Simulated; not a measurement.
CH4 on the (101) surface of alpha cristobalite (a metastable polymorph) (every outer O closed by H; a constructed slab, bottom: O), one in a cell of 44 Å², energies for each. Energies are against CH4(g), without zero-point or thermal terms; each row is named by its start (#2, #3: further inequivalent places of a kind).

Host crystal: alpha cristobalite, with a band gap (PBE, scalar-relativistic without spin-orbit coupling).

Method: PBE with D3(BJ) dispersion (plane waves to 420 eV, PAW).

Slab: 35 atoms, 9.2 Å thick at the start with caps and adatoms under the adsorbate (thin: gaps and levels are the slab's own); k 4x3x1, smearing 0.01 eV, dipole-corrected; 15 atoms held, the rest relaxed; each run with such symmetry as its start has; no spin, no spin-orbit, no U.

A negative adsorption energy means that the adsorbate is more stable on the surface than in its reference. Starts that drift may end in the same place. Heights count from the host atoms within 0.3 Å of the top one.

```json
[
 {"starting site": "top H", "E_ads (eV)": "-0.19", "height (Å)": "1.55", "nearest host atom (Å)": "H 2.26", "bonded to": "none within bonding distance", "change of the vacuum step (eV)": "-0.29", "lateral drift (Å)": "1.6"},
 {"starting site": "top H #2", "E_ads (eV)": "-0.15", "height (Å)": "2.06", "nearest host atom (Å)": "H 2.54", "bonded to": "none within bonding distance", "change of the vacuum step (eV)": "-0.16", "lateral drift (Å)": "2.3"},
 {"starting site": "top O", "E_ads (eV)": "-0.16", "height (Å)": "2.03", "nearest host atom (Å)": "H 2.41", "bonded to": "none within bonding distance", "change of the vacuum step (eV)": "-0.24", "lateral drift (Å)": "2.4"}
]
```
